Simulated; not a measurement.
We consider fcc Fe (high-temperature phase), described by PBE-D3(BJ) (PAW).

Settings: plane-wave cutoff 520 eV, 26×26×26 k mesh, Fermi–Dirac smearing 0.05 eV, spin-polarised start, scalar-relativistic PAW data made under PBE.

Computed at the level's own relaxed cell.

Predict the equilibrium lattice constant a.


- equilibrium lattice constant a: 3.603 Å

Note: the magnetic order was assumed, not searched for or taken from measurement.

Computed values are for the static lattice.

The result took about 50 core-seconds (a rough figure).

The program is a code for electronic structure.
